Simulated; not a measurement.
Starting geometry of a relaxation of a model of amorphous Si65 on germanium (001), as a machine-learned potential (CHGNet) left it. It is a model cell: composition and starting density were chosen by hand.

```yaml
crystal:
  lattice:
    - [11.52000, 0.00000, 0.00000]
    - [0.00000, 11.52000, 0.00000]
    - [0.00000, 0.00000, 21.46466]
  atoms:
    - { symbol: Ge, position: [0.11129, 0.35251, 0.01186] }
    - { symbol: Ge, position: [0.36906, 0.09126, 0.01093] }
    - { symbol: Ge, position: [0.08595, 0.96447, 0.93254] }
    - { symbol: Ge, position: [0.32124, 0.61651, 0.99209] }
    - { symbol: Ge, position: [0.59304, 0.35566, 0.00703] }
    - { symbol: Ge, position: [0.86984, 0.12884, 0.02355] }
    - { symbol: Ge, position: [0.62284, 0.85857, 0.00788] }
    - { symbol: Ge, position: [0.83973, 0.59866, 0.01639] }
    - { symbol: Ge, position: [0.00043, 0.98385, 0.08196] }
    - { symbol: Ge, position: [0.24231, 0.22705, 0.07698] }
    - { symbol: Ge, position: [0.98927, 0.48647, 0.07922] }
    - { symbol: Ge, position: [0.23523, 0.76115, 0.07025] }
    - { symbol: Ge, position: [0.50385, 0.98559, 0.08137] }
    - { symbol: Ge, position: [0.72501, 0.24641, 0.08207] }
    - { symbol: Ge, position: [0.46527, 0.49363, 0.06670] }
    - { symbol: Ge, position: [0.73457, 0.73777, 0.08353] }
    - { symbol: Ge, position: [0.11997, 0.11147, 0.15090] }
    - { symbol: Ge, position: [0.36213, 0.36374, 0.14195] }
    - { symbol: Ge, position: [0.11086, 0.62128, 0.14525] }
    - { symbol: Ge, position: [0.36806, 0.86514, 0.14614] }
    - { symbol: Ge, position: [0.61601, 0.11369, 0.15396] }
    - { symbol: Ge, position: [0.86153, 0.36531, 0.14676] }
    - { symbol: Ge, position: [0.59668, 0.61088, 0.14200] }
    - { symbol: Ge, position: [0.86203, 0.86682, 0.15107] }
    - { symbol: Ge, position: [0.98700, 0.23944, 0.21383] }
    - { symbol: Ge, position: [0.24594, 0.98623, 0.21792] }
    - { symbol: Ge, position: [0.98224, 0.73807, 0.21784] }
    - { symbol: Ge, position: [0.24140, 0.49380, 0.21032] }
    - { symbol: Ge, position: [0.48540, 0.24239, 0.21724] }
    - { symbol: Ge, position: [0.73702, 0.98434, 0.22287] }
    - { symbol: Ge, position: [0.48847, 0.74135, 0.21453] }
    - { symbol: Ge, position: [0.72743, 0.48728, 0.20995] }
    - { symbol: Ge, position: [0.11376, 0.36765, 0.27775] }
    - { symbol: Ge, position: [0.36870, 0.11287, 0.28750] }
    - { symbol: Ge, position: [0.11303, 0.86415, 0.28351] }
    - { symbol: Ge, position: [0.36621, 0.61544, 0.28142] }
    - { symbol: Ge, position: [0.61343, 0.36496, 0.28477] }
    - { symbol: Ge, position: [0.85477, 0.12635, 0.28492] }
    - { symbol: Ge, position: [0.61069, 0.85442, 0.29041] }
    - { symbol: Ge, position: [0.84679, 0.60830, 0.28146] }
    - { symbol: Ge, position: [0.99491, 0.00994, 0.34680] }
    - { symbol: Ge, position: [0.23700, 0.24330, 0.34785] }
    - { symbol: Ge, position: [0.96880, 0.47245, 0.34380] }
    - { symbol: Ge, position: [0.23245, 0.73157, 0.35006] }
    - { symbol: Ge, position: [0.49051, 0.98834, 0.35837] }
    - { symbol: Ge, position: [0.72381, 0.23251, 0.35988] }
    - { symbol: Ge, position: [0.51844, 0.51743, 0.34952] }
    - { symbol: Ge, position: [0.69034, 0.67882, 0.35602] }
    - { symbol: Ge, position: [0.10939, 0.13215, 0.42118] }
    - { symbol: Ge, position: [0.38106, 0.36401, 0.41150] }
    - { symbol: Ge, position: [0.09418, 0.59302, 0.41274] }
    - { symbol: Ge, position: [0.34620, 0.86974, 0.41566] }
    - { symbol: Ge, position: [0.59956, 0.10931, 0.43733] }
    - { symbol: Ge, position: [0.85610, 0.35499, 0.42488] }
    - { symbol: Ge, position: [0.78110, 0.64197, 0.46830] }
    - { symbol: Ge, position: [0.85511, 0.89123, 0.40623] }
    - { symbol: Si, position: [0.01917, 0.28373, 0.48727] }
    - { symbol: Si, position: [0.24446, 0.04706, 0.86560] }
    - { symbol: Si, position: [0.97013, 0.68725, 0.94364] }
    - { symbol: Si, position: [0.31637, 0.72555, 0.67323] }
    - { symbol: Si, position: [0.84020, 0.19238, 0.73605] }
    - { symbol: Si, position: [0.96464, 0.88616, 0.61096] }
    - { symbol: Si, position: [0.83209, 0.88098, 0.80776] }
    - { symbol: Si, position: [0.46393, 0.16726, 0.73251] }
    - { symbol: Si, position: [0.90058, 0.86762, 0.91133] }
    - { symbol: Si, position: [0.48390, 0.21757, 0.94165] }
    - { symbol: Si, position: [0.58611, 0.54973, 0.67486] }
    - { symbol: Si, position: [0.17209, 0.11609, 0.63718] }
    - { symbol: Si, position: [0.02995, 0.53929, 0.87548] }
    - { symbol: Si, position: [0.20456, 0.66967, 0.58339] }
    - { symbol: Si, position: [0.34205, 0.34765, 0.88354] }
    - { symbol: Si, position: [0.08001, 0.95695, 0.69394] }
    - { symbol: Si, position: [0.06121, 0.47561, 0.69335] }
    - { symbol: Si, position: [0.21881, 0.23082, 0.82028] }
    - { symbol: Si, position: [0.70570, 0.56971, 0.76765] }
    - { symbol: Si, position: [0.85777, 0.70329, 0.75165] }
    - { symbol: Si, position: [0.96764, 0.74005, 0.45536] }
    - { symbol: Si, position: [0.85267, 0.72351, 0.64214] }
    - { symbol: Si, position: [0.76184, 0.99376, 0.96174] }
    - { symbol: Si, position: [0.86505, 0.38490, 0.88908] }
    - { symbol: Si, position: [0.92119, 0.32958, 0.66484] }
    - { symbol: Si, position: [0.04335, 0.62458, 0.77210] }
    - { symbol: Si, position: [0.59746, 0.37626, 0.60993] }
    - { symbol: Si, position: [0.10337, 0.46837, 0.50976] }
    - { symbol: Si, position: [0.73950, 0.08199, 0.66328] }
    - { symbol: Si, position: [0.27142, 0.22983, 0.71334] }
    - { symbol: Si, position: [0.64520, 0.10680, 0.89011] }
    - { symbol: Si, position: [0.56293, 0.78188, 0.90278] }
    - { symbol: Si, position: [0.73591, 0.97045, 0.49120] }
    - { symbol: Si, position: [0.09193, 0.82291, 0.53060] }
    - { symbol: Si, position: [0.35940, 0.78156, 0.90705] }
    - { symbol: Si, position: [0.61303, 0.58845, 0.86653] }
    - { symbol: Si, position: [0.65452, 0.78555, 0.51865] }
    - { symbol: Si, position: [0.99498, 0.20042, 0.58746] }
    - { symbol: Si, position: [0.01071, 0.57807, 0.60173] }
    - { symbol: Si, position: [0.43161, 0.21005, 0.48896] }
    - { symbol: Si, position: [0.30949, 0.08429, 0.55315] }
    - { symbol: Si, position: [0.71918, 0.48264, 0.94523] }
    - { symbol: Si, position: [0.17815, 0.79594, 0.74367] }
    - { symbol: Si, position: [0.48299, 0.01049, 0.59168] }
    - { symbol: Si, position: [0.79223, 0.44265, 0.60258] }
    - { symbol: Si, position: [0.56486, 0.31628, 0.78640] }
    - { symbol: Si, position: [0.47761, 0.95847, 0.75891] }
    - { symbol: Si, position: [0.04948, 0.13147, 0.86103] }
    - { symbol: Si, position: [0.31143, 0.88417, 0.81257] }
    - { symbol: Si, position: [0.97207, 0.24755, 0.94606] }
    - { symbol: Si, position: [0.56871, 0.17656, 0.64019] }
    - { symbol: Si, position: [0.27714, 0.46740, 0.56694] }
    - { symbol: Si, position: [0.62969, 0.92907, 0.83056] }
    - { symbol: Si, position: [0.39561, 0.54963, 0.71834] }
    - { symbol: Si, position: [0.85459, 0.04426, 0.57584] }
    - { symbol: Si, position: [0.48468, 0.85215, 0.66236] }
    - { symbol: Si, position: [0.45794, 0.47595, 0.82205] }
    - { symbol: Si, position: [0.64359, 0.72955, 0.62464] }
    - { symbol: Si, position: [0.20358, 0.47375, 0.93454] }
    - { symbol: Si, position: [0.20691, 0.97182, 0.48060] }
    - { symbol: Si, position: [0.46006, 0.40234, 0.52676] }
    - { symbol: Si, position: [0.26803, 0.90606, 0.98126] }
    - { symbol: Si, position: [0.25783, 0.42112, 0.67467] }
    - { symbol: Si, position: [0.95454, 0.03844, 0.77238] }
    - { symbol: Si, position: [0.74100, 0.25368, 0.82701] }
```

Method: PBE, scalar-relativistic without spin-orbit coupling (plane waves to 420 eV, PAW). Sampling: the zone centre alone; Fermi-Dirac width 0.05 eV; no spin polarisation. The cell may change along c alone.

Cut-offs for bonds: Ge-Ge 2.80 Å, Ge-Si 2.77 Å, Si-Si 2.66 Å.

Task: What does the relaxation do?

Result: The energy falls by 57 meV/atom in 26 steps, and the largest force component goes from 0.79 to 0.015 eV/Å. The run converged. The volume changes by -4.1 %, to 2732.7 Å³ (the energy change holds a step of up to some meV/atom where a fresh plane-wave basis is taken at the new cell). Stress components of up to 1.2 GPa stay. Mean coordination at one set of cut-offs (metal atoms count anions alone where O, N, F or Cl are present; crystal and film together): Ge 3.91 to 3.96, Si 3.89 to 3.91. A later run seeded with moments lost them.

Task: How do the atoms move (Å, apart from the cell's own change and a common shift)?

Result: 
```tsv
atom	dx	dy	dz
Ge55	0.95	-1.26	1.00
Si93	-1.11	0.81	0.01
Ge3	-0.44	-0.88	0.68
Si84	0.85	-0.45	-0.53
Si101	0.11	0.62	0.57
Si63	-0.29	0.48	-0.61
Si95	0.57	-0.35	-0.47
Si83	0.30	0.11	0.69
Si117	0.52	-0.14	0.47
Ge47	-0.49	-0.46	0.15
Si102	0.18	0.31	-0.56
Ge56	-0.12	-0.48	0.29
Si77	0.02	-0.39	0.41
Ge52	0.46	-0.15	0.28
Ge50	-0.45	-0.26	0.11
Si65	-0.23	0.23	-0.41
Si58	-0.01	0.09	0.49
Ge48	0.23	0.39	0.11
Ge41	-0.24	-0.37	0.11
Si108	0.43	0.12	-0.01
Ge2	-0.23	0.16	-0.32
Si114	-0.29	0.21	-0.18
Si107	0.12	-0.35	-0.14
Si85	0.08	-0.25	0.26
Si67	-0.18	0.32	-0.03
Si118	-0.19	-0.28	0.14
Ge49	-0.02	-0.34	-0.11
Ge13	-0.28	-0.07	-0.21
Si59	-0.23	0.22	-0.17
Ge54	0.29	0.17	0.06
Si105	-0.13	0.07	0.30
Si76	-0.14	0.29	-0.11
Si57	0.25	-0.18	-0.13
Si78	-0.28	-0.09	-0.17
Ge42	-0.13	-0.25	-0.16
Ge12	0.01	-0.30	0.11
Si70	0.31	-0.01	-0.04
Si121	0.02	0.27	-0.15
Si103	-0.22	0.17	0.12
Si120	0.13	0.26	0.07
Si87	-0.03	0.27	-0.13
Si82	-0.11	0.24	-0.12
Ge44	0.21	-0.04	0.18
Ge9	-0.19	-0.01	-0.20
Ge21	-0.16	-0.06	-0.21
Si100	-0.15	-0.20	-0.08
Si112	-0.16	0.08	0.19
Si79	-0.09	0.19	-0.16
Si90	0.24	-0.09	0.04
Si109	-0.10	0.23	-0.02
Ge25	-0.11	-0.20	-0.08
Si81	0.12	0.21	0.02
Si91	0.15	-0.06	0.18
Si116	0.19	-0.12	-0.08
Si66	-0.01	0.20	-0.12
Ge17	-0.07	-0.14	-0.16
Si96	0.14	0.12	0.14
Si104	0.17	0.08	0.13
Si99	-0.11	0.15	0.13
Si73	0.10	0.18	-0.10
Ge33	-0.11	-0.17	-0.10
Si75	0.00	0.18	-0.12
Ge46	0.14	0.14	0.09
Si60	-0.08	0.09	0.17
Si80	0.05	0.17	-0.11
Si110	-0.10	0.14	0.11
Ge43	0.17	0.08	-0.05
Ge51	0.19	0.01	0.02
Si61	0.09	0.15	-0.07
Ge36	-0.09	-0.16	0.03
Ge38	-0.05	-0.17	0.05
Ge34	-0.03	-0.08	-0.16
Ge7	0.08	0.16	0.00
Ge20	-0.04	-0.17	-0.02
Ge28	-0.12	-0.12	-0.05
Ge30	-0.10	0.01	-0.14
Si88	0.12	0.12	0.02
Si69	-0.02	0.14	-0.09
Si62	0.04	-0.16	-0.04
Ge11	-0.16	-0.03	-0.01
Si71	0.00	0.13	-0.10
Ge26	-0.08	-0.11	-0.08
Ge35	0.04	-0.08	0.13
Ge53	0.07	0.09	-0.09
Ge10	-0.11	0.04	-0.09
Si64	0.02	0.06	-0.13
Si74	0.13	-0.06	-0.01
Ge1	-0.11	0.08	-0.05
Ge31	-0.03	-0.11	0.08
Ge22	-0.11	-0.07	0.03
Ge19	-0.11	-0.06	-0.03
Si113	0.09	0.06	-0.07
Ge4	0.10	-0.08	-0.03
Ge40	0.04	0.09	0.08
Si86	0.03	0.05	-0.10
Ge5	0.09	0.04	-0.07
Si92	0.03	0.11	-0.03
Ge15	0.11	0.02	-0.03
Si111	0.01	-0.09	0.07
Ge32	0.01	0.00	0.11
Si89	-0.10	0.03	0.00
Ge6	-0.05	0.04	-0.09
Si119	0.05	0.09	0.01
Ge37	-0.04	-0.04	0.08
Ge8	-0.01	0.09	-0.05
Si98	0.03	0.08	-0.04
Si106	-0.06	0.07	-0.04
Si68	-0.08	0.04	-0.05
Si72	-0.07	0.06	0.01
Ge29	-0.01	-0.03	-0.08
Si115	-0.04	0.06	-0.05
Ge45	0.02	0.03	-0.07
Ge18	-0.02	-0.01	-0.07
Ge14	-0.04	-0.03	-0.04
Si97	-0.04	0.03	-0.04
Ge23	0.05	-0.01	0.03
Ge39	0.02	0.00	-0.04
Si94	-0.02	0.04	-0.02
Ge24	0.00	0.00	-0.04
Ge27	0.03	0.01	0.03
Ge16	-0.02	0.04	0.00
```
